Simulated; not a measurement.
# Rb2GeF6: pressure series

Base system: Rb2GeF6 (space group P-3m1, No. 164; a = 5.829 Å, c = 4.774 Å).

Cell and atoms are relaxed at each pressure.

All numbers come from r2SCAN, no spin-orbit coupling.

```tsv
P (GPa)	V (Å³/atom)
0.29	15.456
0.71	15.267
1.51	14.936
3.00	14.434
5.00	13.902
7.50	13.379
10.00	12.957
```

A third-order Birch–Murnaghan fit to these points gives V₀ = 15.60 Å³/atom, B₀ = 30 GPa and B₀′ = 6.4. At pressure 10 GPa the volume is 83.0 % of V₀.

Between the base and pressure 3 GPa the gap moves from 7.25 eV to 7.51 eV, a mean slope of 88 meV/GPa.

Load acts through the strain it causes; cell and atoms are relaxed under it. Whether these cells are dynamically stable was not tested. Competing high-pressure phases were not computed.
